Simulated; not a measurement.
# Enthalpy of formation of TaSi2 (model structure, started from the MoSi2 type, I4/mmm, No. 139, 3 atoms in the cell) at several levels of theory

No measured value is used here.

```csv
level (code),value (eV/atom)
PBE,-0.408
PBEsol,-0.510
PBE-D3(BJ),-0.529
```

Density-functional levels without +SOC have no spin–orbit coupling, which shifts binding energies of heavy elements. Each level is taken at its own relaxed cell. The program's density-functional and Hartree–Fock values are scalar-relativistic unless marked +SOC, with PAW data made under PBE.

A model structure was made by putting elements into a prototype or built by hand; it is no filed structure, need not be a known phase, and can be a saddle point held by its symmetry.

The program is an electronic-structure code.
